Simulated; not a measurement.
Results of RPBE (PAW) for antiferromagnetic (type II) rock-salt FeO.

Settings: plane-wave cutoff 520 eV, 14×14×14 k mesh, Fermi–Dirac smearing 0.01 eV, spin-polarised with opposed moments, scalar-relativistic PAW data made under PBE.

Computed at the level's own relaxed cell.

### Question
Give the computed bulk modulus, equilibrium lattice constant a (pseudo-cubic) and equilibrium volume per atom.

### Answer

- bulk modulus: 155 GPa
- equilibrium lattice constant a (pseudo-cubic): 4.316 Å
- equilibrium volume per atom: 10.05 Å³/atom

The run finds no gap.

Measured, for comparison: bulk modulus 179 ± 1 GPa (300 K, copied from a table, unchecked, parameter at 300 K and zero pressure of a thermodynamic fit to measurements, isothermal; as tabulated in BurnMan's mineral tables); lattice constant a 4.334 Å, equilibrium volume per atom 10.18 Å³/atom (temperature not stated, extrapolated to stoichiometric FeO, cubic cell; as tabulated in Kolorenč and Mitas (2008), arXiv:0712.3610). Computed (rounded) less measured: bulk modulus not scored (unchecked), lattice constant a -0.4 %, equilibrium volume per atom -1.3 %.

Note: the gap of the solid is closed in this run; this level leaves the solid without a gap, although one is measured; the bulk modulus comes from volumes at which shape and atoms were relaxed.

Computed values are for the static lattice.

The result took about 22 core-minutes (a rough figure).

The program is a code for electronic structure.
